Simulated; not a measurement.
Base system: ZnSnP2 in the chalcopyrite structure (space group I-42d, No. 122; a = 5.7023 Å, c = 11.4355 Å).

(Cell as relaxed with PBE.)

Levels (PAW): PBE (420 eV, no spin-orbit coupling); r2SCAN (500 eV, no spin-orbit coupling).

Each level relaxes its own structure.

```tsv
base	PBE	r2SCAN
volume per atom	23.24 Å³	22.60 Å³
lattice parameter a	5.702 Å	5.650 Å
band gap	0.68 eV	1.25 eV
```

Now apply this change: every lattice vector is stretched by 0.78 %; the atoms relax in the strained cell.

| quantity | PBE | r2SCAN |
|---|---|---|
| shift of the gap caused by the change | -0.11 eV | -0.12 eV |
| band gap | 0.57 eV | 1.13 eV |
| pressure (mean of the normal stresses, compression positive) | -1.43 GPa | -1.62 GPa |
| gap character | direct at Γ | direct at Γ |

PBE's band gap lies 0.56 eV below r2SCAN's; PBE's pressure lies 0.19 GPa above r2SCAN's; the two agree on the gap character. Neither level is exact; r2SCAN is the comparison here, not a measurement.

Stability against distortions was not tested.
